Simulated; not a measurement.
System: Ag₄HgGe₂S₇ (Cc, No. 9; cell taken from a computed entry). Method: PBEsol (plane waves, PAW).

Excerpt of the program's output:

```
Crystal: 28 atoms, lattice volume = 614.154 Å³
Basis set: ecut = 520 eV, 16527 PW (Γ), exchange–correlation on 144×144×160 points (8 copies of the dense FFT grid, shifted against one another)
Bands: 200, of which v1, the nominal top of the filled ones, is band 166 counted from 1 (165 counted from 0)
Symmetry: 2 space group operations
Space group: Cc (ITA 9), of the structure as read, at distance tolerance 8.5e-5 Å
k-points: 47 of 144 (time reversal used)
Functional: x = pbesol(κ = 0.804, μ = 0.12345679012345678), c = pbesol(β = 0.046)
SCF iter   1: F=—  HF=-116923.043060 eV  |F-HF|=—  |Δ(HF+E_count)|=         —  Δρ=5.53e-3  dr2=2.28e-1
SCF iter   2: F=—  HF=-116922.995802 eV  |F-HF|=—  |Δ(HF+E_count)|=   4.73e-2  Δρ=1.94e-3  dr2=3.45e-2
  ...
SCF iter   9: F=—  HF=-116922.989535 eV  |F-HF|=—  |Δ(HF+E_count)|=   2.34e-7  Δρ=1.51e-6  dr2=2.36e-8
SCF iter  10: F=-116922.989535 eV  HF=-116922.989535 eV  |F-HF|=3.35e-10  |Δ(HF+E_count)|=   3.44e-8  Δρ=5.21e-7  dr2=2.48e-9
SCF 1 converged in 10 iterations: F = -116922.989535 eV  dr2 = 2.48e-9
SCF converged after 10 iterations
Free energy (F): -116922.989535 eV
  ...
  atom   4  Ag     0.00013982     0.00009310    -0.00040086
  atom   5  Ag     0.00016875     0.00030345    -0.00019048
  atom   6  Ag     0.00016875    -0.00030345    -0.00019048
  atom   7  Ag     0.00034496    -0.00011256    -0.00018777
  atom   8  Ag     0.00034496     0.00011256    -0.00018777
  atom   9  Ge    -0.00281382     0.00217914     0.00102902
  atom  10  Ge    -0.00281382    -0.00217914     0.00102902
  atom  11  Ge     0.00060031    -0.00023019     0.00040408
  atom  12  Ge     0.00060031     0.00023019     0.00040408
  atom  13  Hg    -0.00031619    -0.00023347    -0.00019939
  atom  14  Hg    -0.00031619     0.00023347    -0.00019939
  atom  15  S      0.00114942     0.00095467    -0.00106438
  atom  16  S      0.00114942    -0.00095467    -0.00106438
  atom  17  S      0.00000404     0.00041701     0.00018289
  atom  18  S      0.00000404    -0.00041701     0.00018289
  atom  19  S     -0.00028975    -0.00029866     0.00028417
  atom  20  S     -0.00028975     0.00029866     0.00028417
  atom  21  S      0.00027585    -0.00009594     0.00087635
  atom  22  S      0.00027585     0.00009594     0.00087635
  atom  23  S      0.00046105     0.00011706    -0.00022175
  atom  24  S      0.00046105    -0.00011706    -0.00022175
  atom  25  S      0.00078103     0.00055968    -0.00070295
  atom  26  S      0.00078103    -0.00055968    -0.00070295
  atom  27  S     -0.00041692    -0.00039343     0.00030937
  atom  28  S     -0.00041692     0.00039343     0.00030937
--- Stress (GPa, compression-positive) ---
        0.002041       0.000000      -0.000918
        0.000000      -0.002321       0.000000
       -0.000918       0.000000      -0.001113
  P = ⅓ Tr σ = -0.0005 GPa (-0.005 kbar)
```

Task: Write an input file that could have produced this run (the log leaves some choices open).

Result: One answer among several that fit: 
Input:
```yaml
crystal:
  lattice:
    - [8.7504683655, -3.3848069825, 0.0272865628]
    - [8.7504683655, 3.3848069825, 0.0272865628]
    - [-0.5322725696, 0.0, 10.3660265004]
  atoms:
    - { symbol: Ag, position: [0.1685642167, 0.8269793725, 0.0014437345] }
    - { symbol: Ag, position: [0.8269793725, 0.1685642167, 0.5014437345] }
    - { symbol: Ag, position: [0.3826596939, 0.7411581493, 0.3833442825] }
    - { symbol: Ag, position: [0.7411581493, 0.3826596939, 0.8833442825] }
    - { symbol: Ag, position: [0.5064315155, 0.91388699, 0.0961904084] }
    - { symbol: Ag, position: [0.91388699, 0.5064315155, 0.5961904084] }
    - { symbol: Ag, position: [0.3949141846, 0.1603499528, 0.4528469462] }
    - { symbol: Ag, position: [0.1603499528, 0.3949141846, 0.9528469462] }
    - { symbol: Ge, position: [0.5975908301, 0.2562040883, 0.1720581948] }
    - { symbol: Ge, position: [0.2562040883, 0.5975908301, 0.6720581948] }
    - { symbol: Ge, position: [0.9614362318, 0.3129479925, 0.2435610514] }
    - { symbol: Ge, position: [0.3129479925, 0.9614362318, 0.7435610514] }
    - { symbol: Hg, position: [0.017923942, 0.6751618235, 0.2782132193] }
    - { symbol: Hg, position: [0.6751618235, 0.017923942, 0.7782132193] }
    - { symbol: S, position: [0.1986390801, 0.8636680644, 0.5949673176] }
    - { symbol: S, position: [0.8636680644, 0.1986390801, 0.0949673176] }
    - { symbol: S, position: [0.3003014862, 0.0364813477, 0.290337792] }
    - { symbol: S, position: [0.0364813477, 0.3003014862, 0.790337792] }
    - { symbol: S, position: [0.8993772329, 0.5575400599, 0.1340941973] }
    - { symbol: S, position: [0.5575400599, 0.8993772329, 0.6340941973] }
    - { symbol: S, position: [0.5399757879, 0.1320616573, 0.0158167975] }
    - { symbol: S, position: [0.1320616573, 0.5399757879, 0.5158167975] }
    - { symbol: S, position: [0.7024484081, 0.0677062635, 0.348242546] }
    - { symbol: S, position: [0.0677062635, 0.7024484081, 0.848242546] }
    - { symbol: S, position: [0.6060039079, 0.3181729002, 0.7046419089] }
    - { symbol: S, position: [0.3181729002, 0.6060039079, 0.2046419089] }
    - { symbol: S, position: [0.7740440618, 0.4477707583, 0.4196416036] }
    - { symbol: S, position: [0.4477707583, 0.7740440618, 0.9196416036] }
basis:
  ecutwfc: 520
  ecutrho_ratio: 4
  xc_grid: 2
kpoints:
  mp_grid: { grid: [6, 6, 4] }
  band_path:
    path:
      - [0.0, 0.0, 0.0]
      - [-0.071873, 0.071873, 0.0]
      - [-0.143746, 0.143746, 0.0]
      - [-0.21562, 0.21562, 0.0]
      - [-0.287493, 0.287493, 0.0]
      - [0.287493, 0.712507, 0.0]
      - [0.358329, 0.641671, 0.0]
      - [0.429164, 0.570836, 0.0]
      - [0.5, 0.5, 0.0]
      - [0.25, 0.25, 0.0]
      - [0.125, 0.125, -0.125]
      - [0.25, 0.25, -0.25]
      - [0.375, 0.375, -0.375]
      - [0.5, 0.5, -0.5]
      - [0.428149, 0.571851, -0.5]
      - [0.356299, 0.643701, -0.5]
      - [0.284448, 0.715552, -0.5]
      - [-0.284448, 0.284448, -0.5]
      - [-0.213336, 0.213336, -0.5]
      - [-0.142224, 0.142224, -0.5]
      - [-0.071112, 0.071112, -0.5]
      - [0.0, 0.0, -0.5]
      - [0.0, 0.0, -0.25]
      - [0.0, 0.5, -0.5]
      - [0.0, 0.4, -0.4]
      - [0.0, 0.3, -0.3]
      - [0.0, 0.2, -0.2]
      - [0.0, 0.1, -0.1]
      - [0.0, 0.125, 0.0]
      - [0.0, 0.25, 0.0]
      - [0.0, 0.375, 0.0]
      - [0.0, 0.5, 0.0]
    npoints: 1
hamiltonian:
  xc: pbesol
  dispersion: none
  pseudopotentials: { kind: paw }
scf:
  occupations: { method: fermi_dirac, width: 0.01 }
  convergence: { dr2_threshold: 0.0000000028 }
output:
  forces: true
  stress: true
  eigenvalues: true
  write_bands: true
```

The PAW data were made under PBE.

Note: this is a single point, with the cell and atoms held fixed.
